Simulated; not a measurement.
Surface: alpha-Al2O3(0001), fully hydroxylated, (sqrt3 x sqrt3)R30 cell, 3 oxygen layers, lowest OH layer fixed; cell 8.3 x 8.3 Å at 120°; about 4 Å thick over its heavy atoms, 18 atoms held. All values below come from PBE-D3(BJ) (plane waves to 420 eV, PAW). k mesh 1 x 1 x 1. The slab states were run without spin polarisation. A thicker slab, a larger cell or a denser mesh can move such energies by a tenth of an eV or more. Energies are static: no zero-point or thermal part.

Step: H2O attacks the fragment of SiH4 (once exchanged) and H2 forms, starting from the surface left by an earlier step (SiH4 exchanges a ligand with a surface O-H group and H2 forms), after H2 has left. Start, atoms near the reaction:

| atom | x (Å) | y (Å) | z (Å) |
|---|---|---|---|
| O(0) | -6.410 | 5.436 | 6.154 |
| O(1) | -1.663 | 2.807 | 6.195 |
| O(2) | -4.114 | 6.956 | 6.196 |
| O(3) | -3.907 | 4.226 | 6.281 |
| O(6) | -1.589 | 5.423 | 6.184 |
| O(7) | -4.015 | 1.279 | 6.178 |
| Al(10) | -4.791 | 5.539 | 5.295 |
| H(48) | -6.306 | 5.153 | 7.076 |
| H(50) | -3.142 | 6.963 | 6.283 |
| H(53) | -1.373 | 0.340 | 7.089 |
| H(54) | -1.454 | 5.039 | 7.070 |
| H(55) | -4.551 | 2.091 | 6.173 |
| Si(a0) | -3.993 | 4.163 | 7.918 |
| H(a2) | -5.414 | 4.363 | 8.374 |
| H(a3) | -3.568 | 2.837 | 8.447 |
| H(a4) | -3.200 | 5.235 | 8.592 |
| O(b0) | -0.689 | 3.829 | 8.571 |
| H(b1) | -1.142 | 3.264 | 7.897 |
| H(b2) | -1.265 | 3.808 | 9.350 |

An image on its path:

```
atom     x (Å)  y (Å)  z (Å)
------  ------  -----  -----
O(0)    -6.401  5.438  6.182
O(1)    -1.711  2.835  6.171
O(2)    -4.097  7.003  6.152
O(3)    -3.886  4.315  6.370
O(6)    -1.574  5.433  6.176
O(7)    -4.031  1.302  6.166
Al(10)  -4.785  5.557  5.302
H(48)   -6.326  5.086  7.078
H(50)   -3.126  7.023  6.241
H(53)   -1.372  0.402  7.084
H(54)   -1.527  4.972  7.033
H(55)   -4.540  2.131  6.182
Si(a0)  -3.912  4.552  7.984
H(a2)   -5.024  3.695  8.525
H(a3)   -3.500  2.016  8.530
H(a4)   -4.244  5.921  8.458
O(b0)   -2.366  4.335  8.642
H(b1)   -2.884  2.394  8.752
H(b2)   -2.221  4.849  9.449
```

**Question.** Which atoms feel the largest forces, and does the image come before the top or after it?

**Answer.** 
```json
[
 {"atom": "H(b1)", "Fx": "-0.07", "Fy": "-0.40", "Fz (eV/Å)": "0.04"},
 {"atom": "H(a3)", "Fx": "0.08", "Fy": "-0.36", "Fz (eV/Å)": "0.06"},
 {"atom": "H(a2)", "Fx": "0.23", "Fy": "-0.10", "Fz (eV/Å)": "0.09"}
]
```
The image lies after the top, +0.04 eV over the start.
